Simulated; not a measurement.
## SrTe: energy against volume

SrTe (rock salt, Fm-3m, 37.917 Å³/atom and stress up to 0.01 GPa in the relaxed cell, cube axes along x, y and z) under an equal strain ε along all three axes. PBE in a plane-wave DFT program (PAW, default set), 420 eV, 9×9×9 Γ-centred mesh, Fermi-Dirac smearing 0.05 eV; ions are relaxed, or left where forces stay under 0.02 eV/Å, within the symmetry of each cell.

Here V stands for volume and E for E less E0.

| volume (Å³/atom) | E less E0 (meV/atom) | pressure (GPa) |
|---|---|---|
| 35.6868 | 14.59 | 2.22 |
| 36.2358 | 8.05 | 1.61 |
| 36.7904 | 3.50 | 1.03 |
| 37.3507 | 0.85 | 0.49 |
| 37.9166 | 0.00 | -0.01 |
| 38.4882 | 0.87 | -0.48 |
| 39.0655 | 3.39 | -0.91 |
| 39.6485 | 7.47 | -1.32 |
| 40.2374 | 13.04 | -1.70 |
| 41.4325 | ? | ? |

Task: Fit E against V with the third-order Birch-Murnaghan form, a cubic in V^(-2/3), and predict the withheld value at V = 41.4325.

Result: With u = V^(-2/3) - 0.0886, the rows have u = 0.0036561, 0.0027219, 0.0018018, 0.0008954, 0.0000027, -0.0008767, -0.0017431, -0.0025966, -0.0034378. Least squares gives E = -0.001 - 36.6·u + 1097030·u² + 1228753·u³. Residuals (row less fit): 0.001, -0.002, -0.002, 0.003, 0.001, -0.003, 0.000, 0.001, 0.000; standard error 0.003 (degrees of freedom: 5). Its minimum lies at u = 0.0000167, so V0 = (0.0886167)^(-3/2) = 37.91. There d²E/du² = 2194000 and d³E/du³ = 7373000, so B0 = (4/9) × 37.91^(-7/3) × 2194000 × 0.160218 = 32.4 GPa (the last factor turns the table's units into GPa), and B0' = 4 + (2/3) × 0.0886167 × (7373000)/2194000 = 4.2. B0' rests on the cubic coefficient alone. At the withheld row, u = -0.0050834, so E = -0.001 - 36.6 × (-0.0050834) + 1097030 × (-0.0050834)² + 1228753 × (-0.0050834)³ = 28.372 meV/atom. The calculation gives 28.36 meV/atom, 0.012 meV/atom below the prediction. The row lies outside the fitted rows, so this is an extrapolation. The scatter of the fitted rows lies at the last printed digit.

Spin-orbit coupling is left out, which can shift these values for the heavy elements here. Other structures, which can take over under pressure, weren't tried. The same form fitted to the pressure column gives B0' = 4.2; series where the two differ by over 0.4 aren't shown. Rows are the converged runs of the series near zero and its far end, less any whose ions stayed unrelaxed beside relaxed ones; series whose fitted rows scatter by over a few per cent of the range, as at a crossing or softening among them, aren't shown in this form.
